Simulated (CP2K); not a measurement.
# Several settings converged on a (110) slab of Sb (cut from body-centred cubic Sb, space group no. 229, a high-pressure phase and not the rhombohedral ambient one; 2 atoms in the cell)

```
Sb
1.0
    3.22505     0.00000     0.00000
   -4.30007     3.04061     0.00000
    0.00000     0.00000    16.63330
Sb
2
Cartesian
 -1.07502   0.76015   7.00001
 -3.22505   2.28045   9.63329
```

Base method: LDA (Pade form), GPW, DZVP-MOLOPT-SR-GTH basis, GTH-PADE potentials (GTH_POTENTIALS) in CP2K.

Base settings: CUTOFF = 400 Ry; REL_CUTOFF = 40 Ry; SMEAR/METHOD = GAUSSIAN; SIGMA = 0.1 eV; KPOINTS/SCHEME = MONKHORST-PACK 8 8 1; GAMMA_CENTERED = T; XC_FUNCTIONAL = PADE; Sb/BASIS_SET = DZVP-MOLOPT-SR-GTH-q5; Sb/POTENTIAL = GTH-PADE-q5; METHOD = GPW.

Core times come from one kind of shared machine, to one figure; runs under 30 s give none.

**The vacuum**

The mesh stays at the base's, so the ladder's end is converged at best in this setting alone.

Only quantities that move along the ladder and can be compared are tabulated; forces are left out, as grid noise moves with the cell.

```tsv
vacuum between outermost atoms (Å)	free energy less the last step's (meV/atom)
3.0	-621.94
4.0	-380.82
5.0	-148.25
6.0	-46.44
7.0	-12.64
8.0	-2.89
10.0	-0.08
12.0	0.00
14.0	0.00
17.0	0.00
20.0	0.00
25.0	0.00
30.0	0.00
```

Smallest vacuum between outermost atoms (Å) that holds the free energy within 2 meV/atom of the last step, with all finer ones: 10.0; the step before is off by 2.9 meV/atom. All steps have a single k-point across the vacuum. Where the slabs still interact, that is too coarse and can exaggerate their binding, so the large negative values at small vacuum aren't the true attraction between slabs.

**The depth of the slab**

On the (110) slab of Sb (cut from a parent of space group no. 229; 1 atoms in the cell), and deeper slabs.

Surface energy = (E_slab − N e_bulk)/2A, with e_bulk from the bulk crystal on its finest mesh (2920 k-points); errors per atom of slab and bulk, whose meshes differ, grow with N.

The mesh stays at the base's, so the ladder's end is converged at best in this setting alone.

Only quantities that move along the ladder and can be compared are tabulated; forces are left out, as grid noise moves with the cell.

| atoms | unrelaxed surface energy (J/m²) |
|---|---|
| 1 | 0.662 |
| 2 | 0.561 |
| 3 | 0.553 |
| 4 | 0.578 |
| 5 | 0.576 |
| 6 | 0.621 |
| 7 | 0.588 |
| 9 | 0.614 |
| 11 | 0.612 |

The values scatter with depth rather than settle smoothly. The last two agree within 0.02 J/m², but on this one k-mesh that doesn't prove convergence.

**The depth of the relaxed slab**

On a (110) slab of Sb (cut from a parent of space group no. 229; 1 atoms in the cell), and deeper slabs.

In this ladder: EPS_SCF = 1e-07; EXTRAPOLATION = USE_GUESS; MAX_FORCE = 0.00039; RMS_FORCE = 0.00026.

Surface energy = (E_slab − N e_bulk)/2A, with e_bulk from the bulk crystal on its finest mesh (2920 k-points); errors per atom of slab and bulk, whose meshes differ, grow with N.

The mesh stays at the base's, so the ladder's end is converged at best in this setting alone.

Only quantities that move along the ladder and can be compared are tabulated; forces are left out, as grid noise moves with the cell.

| atoms | surface energy (J/m²) | relaxation steps | core time / last (rough) |
|---|---|---|---|
| 1 | 0.662 | 3 | 0.05 |
| 3 | 0.536 | 6 | 0.3 |
| 4 | 0.530 | 7 | 0.5 |
| 5 | 0.504 | 12 | 1 |

This ladder isn't converged: the energy gained by relaxing grows with depth (from 0.553 to 0.536 J/m² at 3 atoms, from 0.576 to 0.504 J/m² at 5). The inner layers may be relaxing away from the body-centred cubic structure too, so these values needn't be energies of the surface alone.

On the base run: the starting cell comes from a database of computed structures (which also holds hypothetical and non-ambient phases and stackings), without a prior relaxation at this level. The slab is cut from that crystal, and its faces are unrelaxed. Its lattice was rescaled by up to half a per cent. Values carry the incompleteness of an atom-centred basis.

Left out of this page: 1 run of the series outside the window shown, repeating another row's setting, or not comparable.
